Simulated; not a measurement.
Sm (R-3m, No. 166)

Method: LDA (plane waves, PAW).

Settings: plane-wave cutoff 520 eV, 18×18×18 k mesh, Fermi–Dirac smearing 0.05 eV, spin-polarised with parallel moments, scalar-relativistic PAW data made under PBE.

Cell: measured lattice: a = 3.6204 Å, b = 3.6204 Å, c = 26.2494 Å, α = 90.00°, β = 90.00°, γ = 120.00°.

```yaml
band_gap: none
magnetic moment per atom (the cell's total over its atoms): 6.38 μB
```

Note: the magnetic order was assumed, not searched for or taken from measurement; the 4f shell is treated without U or exact exchange, so its levels and filling can be wrong; cell and atoms aren't relaxed at this level (pressure -0.9 GPa).

Moments are spin moments.

Spin–orbit coupling is not included.

Static lattice: no zero-point or thermal effects.

The program is an electronic-structure code.
